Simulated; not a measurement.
A structure of (Si,Ge) alloy cell Ge3Si (diamond start) off equilibrium:

```xyz
32
Lattice="-5.6887 5.6890 5.6888 5.6893 -5.6889 5.6893 5.6883 5.6885 -5.6887" Properties=species:S:1:pos:R:3 pbc="T T T"
Ge     5.6790     2.7870    -2.8373
Ge     5.6313     0.0223     0.0081
Ge     5.6505    -2.8352     2.8205
Ge     2.8408     5.6980    -2.8684
Si     0.0344    -0.0349    -0.0600
Ge     2.8835     2.8004    -0.0236
Ge     2.8717    -0.0228     2.8211
Si     5.7501     2.8986     2.8848
Si     2.8539    -2.8511     5.7095
Ge     0.0085     5.7156     0.0382
Ge    -0.0103     2.8483     2.8193
Ge     2.8352     5.7251     2.8209
Ge     0.0124    -0.0120     5.7033
Ge     2.8572     2.8380     5.6962
Si    -2.8625     5.6639     2.9159
Ge    -2.8920     2.8903     5.7038
Ge     1.4512    -1.4656     4.2760
Ge     7.0872     1.4810     1.4176
Ge     1.4155     4.2597    -1.4164
Ge    -1.4392     1.4397     4.2876
Ge     1.4008     1.3799     1.3795
Ge     4.2872     4.2271     1.4597
Ge     4.3109     1.4480     4.2273
Si    -4.2797     4.3005     4.2490
Ge    -1.4888     4.2916     1.4301
Si     1.4288     7.1381     1.4187
Ge     1.4127     4.2870     4.2705
Ge     4.2688    -4.2687     4.3178
Ge     1.4578     1.3893     7.1638
Ge     4.3217     4.2886    -4.2925
Si     4.2347     1.3667    -1.4641
Si     4.2527    -1.4319     1.3954
```

All values below come from PBE (plane waves to 420 eV, PAW). No spin–orbit coupling. Its k-point mesh 3×3×3, Fermi–Dirac width 0.01 eV.

Task: What forces act on the atoms (eV/Å, in the order given), and what is the pressure?

Result: 
| atom | Fx | Fy | Fz |
|---|---|---|---|
| Ge1 | 0.058 | -0.033 | -0.047 |
| Ge2 | -0.027 | -0.098 | -0.091 |
| Ge3 | 0.053 | 0.047 | 0.056 |
| Ge4 | -0.002 | 0.031 | 0.088 |
| Si5 | -0.091 | 0.122 | 0.164 |
| Ge6 | -0.081 | -0.052 | -0.093 |
| Ge7 | 0.022 | -0.081 | -0.100 |
| Si8 | -0.190 | -0.116 | -0.116 |
| Si9 | -0.096 | 0.065 | -0.073 |
| Ge10 | 0.086 | 0.068 | -0.079 |
| Ge11 | -0.040 | 0.000 | 0.088 |
| Ge12 | -0.058 | -0.029 | 0.058 |
| Ge13 | 0.016 | -0.049 | 0.012 |
| Ge14 | 0.040 | 0.052 | -0.061 |
| Si15 | 0.015 | 0.070 | -0.200 |
| Ge16 | 0.008 | -0.006 | -0.066 |
| Ge17 | 0.030 | -0.023 | 0.103 |
| Ge18 | 0.088 | 0.028 | 0.081 |
| Ge19 | 0.046 | 0.028 | -0.037 |
| Ge20 | 0.041 | -0.040 | -0.082 |
| Ge21 | 0.047 | -0.032 | -0.034 |
| Ge22 | 0.107 | 0.086 | -0.033 |
| Ge23 | 0.051 | 0.077 | 0.086 |
| Si24 | 0.065 | -0.087 | 0.117 |
| Ge25 | 0.042 | -0.074 | 0.093 |
| Si26 | -0.100 | -0.110 | 0.059 |
| Ge27 | -0.019 | -0.043 | -0.020 |
| Ge28 | -0.014 | 0.011 | -0.058 |
| Ge29 | -0.051 | 0.016 | -0.042 |
| Ge30 | -0.068 | -0.056 | -0.059 |
| Si31 | 0.033 | 0.110 | 0.154 |
| Si32 | -0.006 | 0.119 | 0.134 |

Pressure: -0.43 GPa.
